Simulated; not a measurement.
Start of a relaxation of wurtzite GaN, (0001) cell, strained to InN -3.0% (held in plane at the lattice of InN strained by -3 %):

```yaml
crystal:
  lattice:
    - [3.47335, 0.00000, 0.00000]
    - [-1.73667, 3.00801, 0.00000]
    - [0.00000, 0.00000, 4.95003]
  atoms:
    - { symbol: Ga, position: [0.33333, 0.66667, 0.00000] }
    - { symbol: N, position: [0.33333, 0.66667, 0.37600] }
    - { symbol: Ga, position: [0.66667, 0.33333, 0.50000] }
    - { symbol: N, position: [0.66667, 0.33333, 0.87600] }
```

Level of theory: PBE (plane waves to 420 eV, PAW). No spin–orbit coupling. Its k-point mesh 12×12×6, Fermi–Dirac width 0.01 eV.

Held fixed: cell quantities a, b, angles; free forces relaxed under 0.01 eV/Å.

What does it relax into, and how much energy is released?

The energy falls by 0.147 eV, and the end has space group P6_3mc, which the start had and the run cannot lower.

```yaml
crystal:
  lattice:
    - [3.47335, 0.00000, 0.00000]
    - [-1.73667, 3.00801, 0.00000]
    - [0.00000, 0.00000, 5.06095]
  atoms:
    - { symbol: Ga, position: [0.33333, 0.66667, 0.99250] }
    - { symbol: N, position: [0.33333, 0.66667, 0.38350] }
    - { symbol: Ga, position: [0.66667, 0.33333, 0.49250] }
    - { symbol: N, position: [0.66667, 0.33333, 0.88350] }
```
